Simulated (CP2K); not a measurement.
Worked example: self-consistent single point of black phosphorus (P, 4 atoms in the cell, Cm with one atom displaced) in CP2K.

Level of theory: PBE, GPW, DZVP-MOLOPT-SR-GTH basis, GTH-PBE potentials (GTH_POTENTIALS) (CP2K).

```xyz
4
Lattice="5.4677 0.0000 0.0000 -4.4758 3.1405 0.0000 0.0000 0.0000 4.3581" Properties=species:S:1:pos:R:3 pbc="T T T"
P     -3.4645     2.8211     4.0568
P     -0.5153     1.8897     1.8278
P      1.5072     1.2509     2.5303
P      4.4564     0.3194     0.3513
```

Reference input (self-consistent single point, DFT PBE, GPW, DZVP-MOLOPT-SR-GTH basis, GTH-PBE potentials (GTH_POTENTIALS)): CUTOFF = 400 Ry; REL_CUTOFF = 50 Ry; SMEAR/METHOD = FERMI_DIRAC; ELECTRONIC_TEMPERATURE = 580.23 K; KPOINTS/SCHEME = MONKHORST-PACK 4 4 3; GAMMA_CENTERED = T; XC_FUNCTIONAL = PBE; P/BASIS_SET = DZVP-MOLOPT-SR-GTH-q5; P/POTENTIAL = GTH-PBE-q5; METHOD = GPW; EPS_DEFAULT = 1e-10; NGRIDS = 5. This run's input differs from it in these lines:

```diff
@@ -39,3 +39,3 @@
     &KPOINTS
-      SCHEME MONKHORST-PACK 4 4 3
+      SCHEME MONKHORST-PACK 18 18 13
       GAMMA_CENTERED T
```

The program printed (abridged):

```
 SCF WAVEFUNCTION OPTIMIZATION

  Step     Update method      Time    Convergence         Total energy    Change
     1 NoMix/Diag. 0.30E+00      -     0.55185957       -26.6869300058 -2.67E+01
     2 Broy./Diag. 0.30E+00      -     0.00666481       -26.2614323825  4.25E-01
     3 Broy./Diag. 0.30E+00      -     0.01395873       -26.3241506171 -6.27E-02
     4 Broy./Diag. 0.30E+00      -     0.00173700       -26.3699791436 -4.58E-02
     5 Broy./Diag. 0.30E+00      -     0.00052187       -26.3635707569  6.41E-03
     6 Broy./Diag. 0.30E+00      -     0.00049275       -26.3566104956  6.96E-03
   [... 2 lines left out ...]
     9 Broy./Diag. 0.30E+00      -     0.00000906       -26.3549909056 -1.30E-04
    10 Broy./Diag. 0.30E+00      -     0.00000100       -26.3550278728 -3.70E-05
    11 Broy./Diag. 0.30E+00      -     0.00000109       -26.3550344838 -6.61E-06
    12 Broy./Diag. 0.30E+00      -     0.00000014       -26.3550344978 -1.39E-08
  *** SCF run converged in    12 steps ***

  Overlap energy of the core charge distribution:               0.00000000016513
  Self energy of the core charge distribution:                -65.60343994741353
  Core Hamiltonian energy:                                     14.26302911266428
  Hartree energy:                                              31.74212198734532
  Exchange-correlation energy:                                 -6.75670716630091
  Electronic entropic energy:                                  -0.00003848424329
  Fermi energy:                                                 0.24504780455544

  Total energy:                                               -26.35503449775151
  Total energy (extrapolated to T->0):                        -26.35501525562987

   [... lines left out ...]

 STRESS| Analytical stress tensor [bar]
 STRESS|                        x                   y                   z
 STRESS|      x        4.48448019535E+04  -3.09802208115E+03  -6.09851073670E+03
 STRESS|      y       -3.09802208115E+03   3.60142128154E+04   1.92617876691E+03
 STRESS|      z       -6.09851073670E+03   1.92617876691E+03   2.15942330836E+04
 STRESS| 1/3 Trace                                             3.41510826175E+04
```

The run converged in 12 iterations. Against the reference run the free energy goes down by 28.6 meV/atom, the pressure stays near 3.42 GPa while the zz stress (positive for compression) goes from 1.12 to 2.16 GPa, the largest force goes from 0.640 to 0.598 eV/Å and no clean gap remains on the mesh (levels overlap or are partly filled), against 0.32 eV before.

The starting cell has typed, rounded lattice constants, without a prior relaxation at this level. Its lattice was rescaled by up to half a per cent. One atom was moved a little off its site on purpose. Values carry the incompleteness of an atom-centred basis. With a pressure of about 3 GPa the cell is away from its equilibrium volume at this level.

Cost on one core of a shared machine: roughly 2 min.
